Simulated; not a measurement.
Starting geometry of a relaxation of a model of amorphous Hf17O36Al, as a machine-learned potential (CHGNet) left it. It is a model cell: composition and starting density were chosen by hand, and all elements were melted together. Formal charges leave 1 hole over.

```
CELL_PARAMETERS angstrom
      8.86003     0.00000     0.00000
      0.00000     8.86003     0.00000
      0.00000     0.00000     8.86003
ATOMIC_POSITIONS crystal
  Hf 0.60861 0.15776 0.33762
  Hf 0.06215 0.00492 0.25564
  Hf 0.43831 0.35422 0.68702
  Hf 0.73902 0.82610 0.35972
  Hf 0.05029 0.17165 0.95050
  Hf 0.06502 0.52389 0.73422
  Hf 0.90516 0.17794 0.58242
  Hf 0.73094 0.53453 0.58835
  Hf 0.17980 0.87474 0.77130
  Hf 0.58459 0.95555 0.68940
  Hf 0.62839 0.30306 0.97573
  Hf 0.23322 0.29730 0.38609
  Hf 0.69410 0.66604 0.93701
  Hf 0.26832 0.53874 0.04409
  Hf 0.12234 0.65649 0.36458
  Hf 0.39710 0.92951 0.12584
  Hf 0.87298 0.42291 0.24159
  O  0.82036 0.17538 0.94819
  O  0.11578 0.39117 0.91935
  O  0.57012 0.08382 0.08026
  O  0.61006 0.48743 0.80145
  O  0.66299 0.76284 0.57510
  O  0.14106 0.69799 0.59766
  O  0.22507 0.82664 0.24147
  O  0.03751 0.57719 0.16733
  O  0.40327 0.38129 0.94983
  O  0.52885 0.92927 0.32292
  O  0.07658 0.13522 0.45190
  O  0.27850 0.11711 0.23873
  O  0.22115 0.36948 0.63112
  O  0.98144 0.96410 0.04668
  O  0.51991 0.49276 0.53786
  O  0.78641 0.59758 0.37054
  O  0.89327 0.37028 0.69439
  O  0.29385 0.49191 0.27159
  O  0.02435 0.24619 0.17780
  O  0.77939 0.48176 0.03518
  O  0.77182 0.30808 0.44016
  O  0.37058 0.90917 0.67506
  O  0.63141 0.33581 0.20168
  O  0.43334 0.22115 0.48106
  O  0.73677 0.78879 0.12890
  O  0.04133 0.44573 0.42802
  O  0.02858 0.05032 0.74243
  O  0.44445 0.71026 0.02965
  O  0.80545 0.04353 0.25808
  O  0.56147 0.17849 0.76622
  O  0.25044 0.01090 0.94952
  O  0.97051 0.83507 0.38446
  O  0.86243 0.64384 0.77020
  O  0.69249 0.89417 0.87221
  O  0.17011 0.67787 0.88524
  O  0.72781 0.04087 0.53166
  Al 0.76910 0.98873 0.04877
```

Method: PBE, scalar-relativistic without spin-orbit coupling (plane waves to 420 eV, PAW). Sampling: the zone centre alone; Fermi-Dirac width 0.02 eV; collinear spin, started from a total moment of 1 μB (at the end a net moment of 1.0 μB). The cell is held.

Bonds are counted up to Hf-Hf 3.34 Å, Hf-O 2.72 Å, Hf-Al 3.00 Å, O-O 1.58 Å, O-Al 2.24 Å, Al-Al 2.66 Å. Two cations that share two anions don't count as bonded, nor two that share one unless they lie closer than Hf-Hf 3.25 Å, Hf-Al 2.92 Å, Al-Al 2.59 Å.

**Question.** What does the relaxation do?

**Answer.** The energy falls by 6 meV/atom in 14 steps, and the largest force component goes from 0.70 to 0.026 eV/Å. Self-consistency was reached. Stress components of up to 4.1 GPa stay. Mean coordination at one set of cut-offs (metal atoms count anions alone where O, N, F or Cl are present): Hf 6.24 to 6.24, O 3.11 to 3.11, Al 6.00 to 6.00. A later run seeded with moments kept them.

**Question.** How do the atoms move (Å, apart from the cell's own change and a common shift)?

**Answer.** 
```
atom     dx     dy     dz
----  -----  -----  -----
Hf15   0.13   0.08   0.12
O43    0.02   0.06  -0.16
Hf6   -0.05   0.00   0.11
O25    0.06  -0.04   0.08
O52   -0.04   0.01   0.10
Hf14   0.09   0.00   0.04
O30   -0.05   0.06  -0.05
O37    0.08   0.01  -0.04
Hf17  -0.08  -0.03   0.00
O23    0.01  -0.02   0.08
Hf8   -0.07   0.03  -0.03
Hf7   -0.04  -0.03   0.06
O35    0.07   0.00   0.02
Hf10  -0.06   0.00  -0.04
O22   -0.07  -0.01   0.00
O33   -0.06   0.00  -0.03
O39   -0.07   0.00  -0.02
O34   -0.03   0.03  -0.05
Hf5    0.05   0.00   0.04
O28   -0.05   0.03   0.01
O51   -0.04   0.02  -0.03
Hf11   0.03   0.01  -0.05
O32   -0.05  -0.02   0.00
Hf9   -0.03   0.01   0.05
O50   -0.01   0.05  -0.03
O49    0.03  -0.03   0.03
Hf16   0.05  -0.01  -0.03
Hf12   0.01  -0.03  -0.04
Hf3   -0.05  -0.01   0.01
O38    0.01  -0.03  -0.04
O45    0.03  -0.01  -0.03
O47    0.04   0.01  -0.02
O19    0.01   0.00   0.05
O48    0.04   0.01   0.00
O24    0.02  -0.03  -0.02
O53   -0.02  -0.03  -0.02
O31    0.02  -0.03  -0.01
O41   -0.01  -0.04   0.00
O29    0.01  -0.04  -0.01
O46    0.02  -0.03  -0.02
O18    0.04  -0.01   0.00
O44    0.00   0.03   0.02
Hf1   -0.01  -0.01  -0.03
O26   -0.01  -0.03  -0.01
O40    0.01   0.01  -0.03
Al54   0.03   0.00  -0.02
O42    0.00   0.02  -0.02
O21   -0.02   0.01   0.01
O20    0.03   0.00   0.00
Hf2   -0.02  -0.01   0.02
Hf13   0.01   0.01  -0.02
O27   -0.01  -0.01   0.01
O36    0.01  -0.01   0.02
Hf4   -0.01   0.00   0.00
```
